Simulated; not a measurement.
A computed series for W: thickness series

Take W in the fcc (Cu type) structure (space group Fm-3m, No. 225; a = 3.998 Å) as the base. Axes: x, y, z lie along the cube axes.

Free-standing slabs (1 atom(s) a layer) normal to [111] with 15 Å of vacuum; in-plane cell held at bulk.

Method: PBEsol, PAW, 420 eV (without spin-orbit coupling).

Notes on the quantities. excess energy per area of both faces: slab less bulk energy over the cell's area: twice a surface energy; uncertain by up to 0.2 J/m²; layer's space group: with vacuum.

| case | excess energy per area of both faces | layer's space group | thickness between the outermost nuclei |
|---|---|---|---|
| 1 layer | – | P6/mmm (No. 191) | – |
| 2 layers | ___ | P-3m1 (No. 164) | 2.30 Å |
| 3 layers | 5.9 J/m² | P-3m1 (No. 164) | 4.65 Å |
| 4 layers | 5.9 J/m² | P-3m1 (No. 164) | 6.98 Å |
| 5 layers | ___ | P-3m1 (No. 164) | 9.30 Å |
| 6 layers | 5.9 J/m² | P-3m1 (No. 164) | 11.63 Å |
| 7 layers | 5.9 J/m² | P-3m1 (No. 164) | 13.87 Å |

Task: Some entries are withheld; estimate them.

Result: 
- 2 layers, excess energy per area of both faces: 5.96 J/m²
- 5 layers, excess energy per area of both faces: 5.8 J/m²

Slab and bulk use different k-meshes, which limits the precision of the excess energy. Whether these cells are dynamically stable was not tested. All final runs are without spin polarisation. This is not the structure that W has at room temperature and ambient pressure.
